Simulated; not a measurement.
Checking a run of the program on a (110) slab of Cu3Au (cut from a parent of space group no. 221; 8 atoms in the cell). The aim is a self-consistent single point with DFT, PBE, plane waves, PAW files.

Cell that was meant: a = 3.7096 Å, b = 5.2462 Å, c = 17.9620 Å, α = 90.00°, β = 90.00°, γ = 90.00°.

Part of the input:

Input:
```yaml
  pseudopotentials:
    paw: { folder: ./paw }
    kind: paw
efield:
  axis: 1
  dipole_correction: true
scf:
  occupations:
    method: cold
[...]
output:
  forces: true
  eigenvalues: true
```

The program printed (abridged):

```
WARN basis.ecutwfc = 420 eV, the default
WARN dft: RAYON_NUM_THREADS=1 ignored (pool sized by the plan → 1); use --threads N
   [... lines left out ...]
Bands: 92, of which v1, the nominal top of the filled ones, is band 76 counted from 1 (75 counted from 0)
Symmetry: 2 space group operations
k-points: 9 of 20 (time reversal used)
Initial density: superposition of atomic densities (neutral atoms: chi_scale 0, normalization atom)
Initial wavefunctions: pseudopotential atomic-orbital guess
Eigensolver: davidson
Functional: x = pbe(κ = 0.804, μ = 0.2195149727645171), c = pbe(β = 0.06672455060314922)
SCF iter   1: F=—  HF=-66055.556381 eV  |F-HF|=—  |Δ(HF+E_count)|=         —  Δρ=1.28e-1  dr2=4.09e1  ethr=3.10e-3  p=-1.834 e·Å  D=-9.50e-1 V/Å  ΔV_dip=3.52 eV  dr2_dipole=3.37e0  V_vac-E_F(+/−)=-0.34/-2.56 eV  ⟨swp⟩=9.3  Hψ=3771  notcnv=0
all-band conjugate gradients solve this SCF's bands
efield: sawtooth ramp at fractional position 0.7000 (placed from the atoms, in the widest stretch of the axis that holds none …
   [... lines left out ...]
WARN: efield: at this solve's end the planar-averaged density reaches 1.12e0 e/Å³ inside the ramp window [0.4304, 0.0696] (bound 1e-5 e/Å³) …
SCF 1 converged in 14 iterations: F = -66049.788581 eV  dr2 = 9.11e-8
the forces of this run sum to 2.262e1 eV/Å along one axis, over √8 times 1.000e-2 eV/Å (the walk's relax.f_tol, or that key's default on a run that moves no …
Stability not checked (fill_not_monotonic)
Free energy (F): -66049.788581 eV
Internal energy: -66049.793834 eV  (E = F + TS)
E sigma→0 (E₀):  -66049.790332 eV
Entropy (-TS):   0.005252 eV (0.657 meV/atom)
Fermi energy:    2.231093 eV
   [... lines left out ...]
Levels:          The Fermi level and band energies are counted from a zero that moves with the ramp; work functions are not
   [... lines left out ...]
  atom   3  Cu     2.15448237     0.00000000    -0.81510795
  atom   4  Cu     2.30360182    -0.01579247     0.38582706
  atom   5  Cu     2.30360182     0.01579247     0.38582706
  atom   6  Cu     2.09131455    -0.00000000    -0.00573328
  atom   7  Au     4.67331048     0.00000000    -0.95119291
  atom   8  Au     4.59575715     0.00000000     0.47480986
```

### Question
Is this run sound? If not, what is wrong?

### Answer
The run is not sound. The fault is a dipole correction along a periodic direction. The correction puts a jump of the potential into the vacuum, so its axis must be the surface normal. To fix it, set the axis across the vacuum. The run converged in 14 iterations without an error; against the sound input the free energy rises by 74.3 meV/atom and the largest force goes from 0.914 to 4.769 eV/Å.

The sound input it was made from differs as follows (other fixes are possible):
```diff
-efield:
-  axis: 1
-  dipole_correction: true
+  stress: true
```

With that input, the run converged in 14 iterations: free energy E − TS (on the zero of these files) -66050.3831 eV; Fermi level (on the code's own zero) 2.24 eV; pressure averaged over the cell with its vacuum -0.32 GPa; largest force (vector length) 0.914 eV/Å (DFT, PBE, plane waves, PAW files).

On the sound input: the starting cell comes from a database of computed structures (which also holds hypothetical and non-ambient phases and stackings), without a prior relaxation at this level. The slab is cut from that crystal, and its faces are unrelaxed. Its lattice was rescaled in the plane by a random factor within 2.5 % of one. Spin-orbit coupling is off. Spin polarisation is off. Without a gap this mesh is coarse (it stands for a supercell whose shortest in-plane vector is 19 Å).
